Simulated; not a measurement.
A structure of MoP (0 0 1) on wurtzite GaN (0 0 1) (film strained to the substrate, started from cuts of the bulks and a machine-learned relaxation) off equilibrium:

```xyz
18
Lattice="3.2185 0.0000 0.0264 1.6092 2.7873 0.0537 -0.5917 0.8429 26.0714" Properties=species:S:1:pos:R:3 pbc="T T T"
Ga     3.3641     2.0173     1.7241
Ga     1.7145     1.0566     4.3158
N      3.3317     1.9929     3.7085
N      1.7619     1.0954     1.1646
Ga     3.2988     1.9708     6.9479
Ga     1.6797     1.0303     9.5164
N      3.2926     1.9660     8.9200
N      1.6940     1.0477     6.2797
Ga     3.2850     1.9239    12.1425
Ga     1.6545     0.9060    14.7652
N      3.2733     1.8506    14.1161
N      1.6791     1.0039    11.4953
Mo     1.5128     2.2794    18.7262
P      3.1513     3.2598    17.1441
Mo     1.4494     2.1687    21.9537
P      3.0930     3.1535    20.3761
Mo     1.3852     2.0902    25.1131
P      3.0262     3.0570    23.5974
```

All values below come from PBE (plane waves to 420 eV, PAW). Spin–orbit coupling is left out; the runs are not spin-polarised. Its k-point mesh 11×11×1, Fermi–Dirac width 0.05 eV.

Task: What forces act on the atoms (eV/Å, in the order given), and what is the pressure?

Result: 
```
atom      Fx      Fy      Fz
----  ------  ------  ------
Ga1    0.096   0.043   0.588
Ga2    0.039   0.009  -0.224
N3    -0.014   0.022   0.156
N4     0.276   0.214  -1.050
Ga5    0.009  -0.009  -0.211
Ga6    0.001  -0.039   0.062
N7     0.009  -0.006   0.006
N8     0.019   0.015   0.297
Ga9   -0.028  -0.093   0.064
Ga10  -0.008  -0.088  -0.484
N11   -0.067  -0.179   0.355
N12    0.003  -0.027  -0.080
Mo13   0.000   0.116  -0.563
P14   -0.047   0.068   0.900
Mo15   0.073   0.171  -0.628
P16   -0.025  -0.033   0.017
Mo17  -0.387  -0.202  -0.106
P18    0.051   0.018   0.899
```

Pressure: -0.08 GPa.
